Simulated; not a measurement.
Li on the 1x1 (10-10) surface of wurtzite AlN (cut with top plane Al + N), one in a 2x1 cell, energies for each (31.4 Å²). Energies are against an atom of bcc Li, without zero-point or thermal terms; each row is named by its start (#2, #3: further inequivalent places of a kind). No converged result for: 1 more start.

Host crystal: wurtzite AlN, with a band gap (PBE, scalar-relativistic without spin-orbit coupling).

The numbers are results of PBE (plane waves to 420 eV, PAW), not measurements.

Set-up: 33 atoms, 8.9 Å thick at the start under the adsorbate (thin: gaps and levels are the slab's own); mesh 3x4x1; 0.01 eV smearing; dipole correction on; 16 atoms held, the rest relaxed; each run with such symmetry as its start has; spin-polarised, no spin-orbit, no U, no dispersion correction.

A negative adsorption energy means that the adsorbate is more stable on the surface than in its reference. Starts that drift may end in the same place. Heights count from the host atoms within 0.3 Å of the top one.

```csv
starting site,E_ads (eV),height (Å),nearest host atom (Å),bonded to,change of the vacuum step (eV),lateral drift (Å),moment (μB)
top N,-0.39,1.80,N 1.87,N,-1.36,0.7,1.0
top Al #2,-0.50,1.51,N 2.09,Al + 2 N,-0.79,0.5,1.0
hollow Al-Al-N-N,-0.50,1.51,N 2.08,Al + 2 N,-0.79,1.1,1.0
hollow beside Al,-0.39,1.75,N 1.89,Al + N,-1.23,0.7,1.0
bridge Al-Al-Al-N (span 3.1 Å),-0.50,1.51,N 2.09,Al + 2 N,-0.78,1.1,1.0
```
